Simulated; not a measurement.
Given:

```
Ge
1.0
    0.00000     2.82165     2.90090
    2.82165     0.00000     2.90090
    2.82165     2.82165     0.00000
Ge
2
Direct
  0.50000   0.50000   0.50000
  0.75000   0.75000   0.75000
```

Computed with PBEsol, rigid bands (plane waves, PAW, scalar-relativistic). Condition of this run: uniaxial stress zz = -2 GPa (compression positive) (the target of the relaxation). Cell: cell and atoms relaxed with PBEsol, then loaded as said.

Problem. Is this a good metal at this level?

Solution. No gap shows at this level, but r2SCAN opens one on the same cell, so the missing gap may be the functional's error (that test had no spin-orbit coupling). N(E_F) = 0.027 states/eV a cell at 300 K and the Drude plasma energy along the best axis is 0.46 eV, against 9 to 13 eV for Cu, Ag and Al at such levels.

Spin-orbit coupling is left out; it can open or close a small gap.
